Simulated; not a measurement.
Base system: Al in the fcc (Cu type) structure (space group Fm-3m, No. 225; a = 4.015 Å; relaxed with 0.1 eV smearing). Axes: x, y, z lie along the cube axes.

The values are results of an electronic-structure code, PBEsol, PAW, cutoff 420 eV, scalar-relativistic without spin-orbit coupling, not measurements.

For the base:

Shortest interatomic distance: 2.839 Å

The change: the cell is compressed by 0.50 % along z with no lateral relaxation; the atoms relax in the strained cell.

**Question.** What happens to the stress?

**Answer.** The stress (xx, yy, zz, yz, xz, xy; compression positive) amounts to (0.3, 0.3, 0.6, 0.0, 0.0, 0.0) GPa.

**Question.** Estimate the effect on the shortest interatomic distance.

**Answer.** The shortest interatomic distance decreases by 0.007 Å, from 2.839 Å to 2.832 Å.

Stability against distortions was not tested.
